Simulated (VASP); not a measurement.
## SiC: energy against volume

SiC (zinc blende, F-43m, 10.326 Å³/atom and stress up to 0.17 GPa in the relaxed cell, cube axes along x, y and z) under an equal strain ε along all three axes. r2SCAN in VASP (plane waves, PAW), 600 eV, 12×12×12 Γ-centred mesh, Gaussian smearing 0.05 eV; ions are relaxed, or left where forces stay under 0.02 eV/Å, within the symmetry of each cell.

Here V stands for volume and E for E less E0.

| volume (Å³/atom) | E less E0 (meV/atom) | pressure (GPa) |
|---|---|---|
| 9.719 | 28.01 | 15.28 |
| 9.868 | 15.55 | 11.05 |
| 10.019 | 6.83 | 7.08 |
| 10.172 | 1.69 | 3.34 |
| 10.326 | 0.00 | -0.17 |
| 10.481 | 1.58 | -3.47 |
| 10.639 | 6.34 | -6.56 |
| 10.797 | 14.10 | -9.46 |
| 10.958 | 24.76 | -12.17 |
| 11.283 | ? | ? |

Question: Fit E against V with the third-order Birch-Murnaghan form, a cubic in V^(-2/3), and predict the withheld value at V = 11.283.

Answer: With u = V^(-2/3) - 0.211, the rows have u = 0.008576, 0.006360, 0.004171, 0.002008, -0.000115, -0.002200, -0.004272, -0.006294, -0.008304. Least squares gives E = 0.000 + 94.06·u + 370140·u² - 39197·u³. Residuals (row less fit): 0.005, -0.010, 0.001, 0.009, 0.006, -0.005, -0.016, 0.019, -0.005; standard error 0.014 (degrees of freedom: 5). Its minimum lies at u = -0.000127, so V0 = (0.210873)^(-3/2) = 10.33. There d²E/du² = 740300 and d³E/du³ = -235200, so B0 = (4/9) × 10.33^(-7/3) × 740300 × 0.160218 = 227 GPa (the last factor turns the table's units into GPa). At the withheld row, u = -0.012215, so E = 0.000 + 94.06 × (-0.012215) + 370140 × (-0.012215)² - 39197 × (-0.012215)³ = 54.150 meV/atom. The calculation gives 54.23 meV/atom, 0.080 meV/atom above the prediction. The row lies outside the fitted rows, so this is an extrapolation. From the scatter of the fitted rows alone, a prediction at this place has a standard error of 0.055 meV/atom, so the miss is 1.5 times that.

Other structures, which can take over under pressure, weren't tried. The same form fitted to the pressure column gives B0' = 3.9. Rows are the converged runs of the series near zero and its far end; series whose fitted rows scatter by over a few per cent of the range, as at a crossing or softening among them, aren't shown in this form.
